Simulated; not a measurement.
We consider fluorite PbF2 (high-temperature phase), described by PBE-D3(BJ) (PAW).

Run with plane-wave cutoff 500 eV, 12×12×12 k mesh, Fermi–Dirac smearing 0.05 eV, scalar-relativistic PAW data made under PBE.

Cell (relaxed at this level; an interatomic distance lies near a switch of the D3 dispersion term, which can move the relaxed cell):

Space group Fm-3m (No. 225); a = b = c = 5.9630 Å, α = β = γ = 90.00°

```
atom  site  symmetry       x       y       z
----  ----  --------  ------  ------  ------
Pb      4a      m-3m  0.0000  0.0000  0.0000
F       8c      -43m  0.2500  0.2500  0.2500
```
(The calculation used a cell of 3 atoms; values per cell refer to that cell.)

Question: Give the computed band gap.

Answer: 
* **band gap**: 4.42 eV (on the SCF k mesh)

Spin–orbit coupling is not included; with these elements it can move the gap by several tenths of an eV or more.

Computed values are for the static lattice.
